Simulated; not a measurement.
Cost and result by functional for the adsorption energy of Cl on the 1x1 (001) surface of C54 TiSi2 (cut with top plane 2 Si + Ti), one in a 1x1 cell, started at the site 'top Ti', in the program (plane waves, PAW). Single points on the PBE structure, on one kind of machine; costs are rough ratios of the slab run's core time (references not counted) to the cheapest single point. r2SCAN's cost holds its higher cutoff (500 against 420 eV). Differences are taken against r2SCAN for comparison alone: no measured value is at hand, so the table doesn't rank accuracy.

Host crystal: C54 TiSi2, a metal or without a clear band gap (PBE).

Slab: 13 atoms, 6.4 Å thick at the start under the adsorbate (thin: gaps and levels are the slab's own); k 8x8x1, smearing 0.1 eV, dipole-corrected; 6 atoms held, the rest relaxed; symmetry of the start imposed; no spin, no spin-orbit, no U, no dispersion correction. At the end it is bonded to Ti. In PBE it is, or lies within 0.03 eV of, the lowest of the starts that converged. These notes are the PBE run's. Adsorption energies are against ½ Cl2(g). A negative adsorption energy means that the adsorbate is more stable on the surface than in its reference.

```csv
functional,relative cost,adsorption energy (eV),less r2SCAN (eV)
RPBE,1,-2.41,0.42
r2SCAN,2,-2.83,0.00
PBE (the relaxed run's value),–,-2.55,0.28
```

The values span 0.42 eV, while the single points' costs differ by a factor of roughly 2. Differences are of unrounded values.

The program is a code for electronic structure.
